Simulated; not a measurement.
Cost and result by functional for the surface energy, mean of two unlike faces, of the (001) surface of chalcopyrite CuInS2 in its 1x1 cell (cut with top plane Cu + In, bottom plane 2 S), relaxed from an ideal cut (the real face may reconstruct), with unlike faces, outermost plane spacing 1.40 Å in the ideal cut (in the relaxation 1 Cu–In, 1 S–S bonds formed), in the program (plane waves, PAW). Single points on the PBE structure, on one kind of machine; costs are rough ratios of the slab run's core time (references not counted) to the cheapest single point. r2SCAN's cost holds its higher cutoff (500 against 420 eV). Differences are taken against HSE06 for comparison alone: no measured value is at hand, so the table doesn't rank accuracy. HSE06 ran on a coarser k-mesh, which lowers its cost and carries part of its shift.

Model: 24-atom slab, Cu6In6S12, 15.4 Å thick at the start, 5x5x1 mesh, Fermi-Dirac 0.025 eV, dipole correction, all atoms relaxed; held to the start's symmetry, so lower structures may exist; no spin, no spin-orbit, no U. These notes are the PBE run's.

```
functional                     relative cost  surface energy, mean of two unlike faces, (J/m²)  less HSE06 (J/m²)
-----------------------------  -------------  ------------------------------------------------  -----------------
PBEsol                                     1                                              0.87               0.05
LDA                                        1                                              0.99               0.17
RPBE                                       1                                              0.57              -0.25
r2SCAN                                     3                                              0.92               0.10
HSE06                                     10                                              0.82               0.00
PBE (the relaxed run's value)              –                                              0.71              -0.11
```

The values span 0.42 J/m², while the single points' costs differ by a factor of roughly 10. Differences are of unrounded values.

The program is an electronic-structure code.
